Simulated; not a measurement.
Spinel CdAl2O4, treated with r²SCAN+rVV10 (PAW).

Settings: plane-wave cutoff 560 eV, 8×8×8 k mesh, Fermi–Dirac smearing 0.01 eV, scalar-relativistic PAW data made under PBE.

The direct gap at Γ against volume; x = 100 ln(V/10.423 Å³). One gap is withheld.

```tsv
V (Å³/atom)	x	gap (eV)
10.006	-4.08	3.624
10.214	-2.03	3.514
10.423	0.00	3.405
10.631	1.98	3.298
10.840	3.92	?
```

**Question.** Fit a straight line to the rows shown, give the volume deformation potential and predict the withheld gap.

**Answer.** Means of the 4 rows: x̄ = -1.032, ȳ = 3.4602 eV. Σ(x − x̄)(y − ȳ) = -1.0985 and Σ(x − x̄)² = 20.423, so the slope is -0.0538 eV per unit of x, and dE_g/d ln V = -5.4 eV. At x = 3.92: 3.4602 + (-0.0538) × (3.92 − (-1.032)) = 3.194 eV. The run gives 3.193 eV, 0.001 eV below the line.

Spin–orbit coupling is not included.

The program is a first-principles code.
